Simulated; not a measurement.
```yaml
crystal:
  lattice:
    - [3.96653, 0.00000, 0.00000]
    - [0.00000, 3.96653, 0.00000]
    - [0.00000, 0.00000, 28.23369]
  atoms:
    - { symbol: Ba, position: [0.00000, 0.00000, 0.00048] }
    - { symbol: O, position: [0.50000, 0.50000, 0.00057] }
    - { symbol: Ti, position: [0.50000, 0.50000, 0.07235] }
    - { symbol: O, position: [0.50000, 0.00000, 0.07234] }
    - { symbol: O, position: [0.00000, 0.50000, 0.07234] }
    - { symbol: Ba, position: [0.00000, 0.00000, 0.14430] }
    - { symbol: O, position: [0.50000, 0.50000, 0.14430] }
    - { symbol: Ti, position: [0.50000, 0.50000, 0.21620] }
    - { symbol: O, position: [0.50000, 0.00000, 0.21620] }
    - { symbol: O, position: [0.00000, 0.50000, 0.21620] }
    - { symbol: Ba, position: [0.00000, 0.00000, 0.28811] }
    - { symbol: O, position: [0.50000, 0.50000, 0.28811] }
    - { symbol: Ti, position: [0.50000, 0.50000, 0.36002] }
    - { symbol: O, position: [0.50000, 0.00000, 0.36002] }
    - { symbol: O, position: [0.00000, 0.50000, 0.36002] }
    - { symbol: Ba, position: [0.00000, 0.00000, 0.43192] }
    - { symbol: O, position: [0.50000, 0.50000, 0.43192] }
    - { symbol: Ti, position: [0.50000, 0.50000, 0.50387] }
    - { symbol: O, position: [0.50000, 0.00000, 0.50388] }
    - { symbol: O, position: [0.00000, 0.50000, 0.50388] }
    - { symbol: Ba, position: [0.00000, 0.00000, 0.57574] }
    - { symbol: O, position: [0.50000, 0.50000, 0.57565] }
    - { symbol: Ti, position: [0.50000, 0.50000, 0.64778] }
    - { symbol: O, position: [0.50000, 0.00000, 0.64768] }
    - { symbol: O, position: [0.00000, 0.50000, 0.64768] }
    - { symbol: Pb, position: [0.00000, 0.00000, 0.71783] }
    - { symbol: O, position: [0.50000, 0.50000, 0.71776] }
    - { symbol: Ti, position: [0.50000, 0.50000, 0.78811] }
    - { symbol: O, position: [0.50000, 0.00000, 0.78811] }
    - { symbol: O, position: [0.00000, 0.50000, 0.78811] }
    - { symbol: Pb, position: [0.00000, 0.00000, 0.85839] }
    - { symbol: O, position: [0.50000, 0.50000, 0.85846] }
    - { symbol: Ti, position: [0.50000, 0.50000, 0.92844] }
    - { symbol: O, position: [0.50000, 0.00000, 0.92854] }
    - { symbol: O, position: [0.00000, 0.50000, 0.92854] }
```

All values below come from PBE (plane waves to 420 eV, PAW). Scalar-relativistic, without spin–orbit coupling; the runs are not spin-polarised; with elements this heavy it can move edges by tenths of an eV. Its k-point mesh 6×6×1, Fermi–Dirac width 0.01 eV.

Problem. This cell holds two materials in layers. Name them, and give its gap.

Solution. A (001) superlattice of 5 unit cells of BaTiO3 and 2 of PbTiO3 (both in the cubic perovskite type), in-plane lattice that of PbTiO3; the cell holds Ba5O21Ti7Pb2 (BaTiO3 and PbTiO3 held in this type, which need not be the stable form; untilted and non-polar, as the cell's symmetry holds it, where a distortion can lie lower).
```
Item                                                                                       Value
-------------------------------------------------------------------------  ---------------------
strain of bulk BaTiO3 held on this lattice, in plane and along the normal  -1.31 %, then +1.00 %
PBE gap of the superlattice over the mesh and listed points off it                       1.78 eV
```
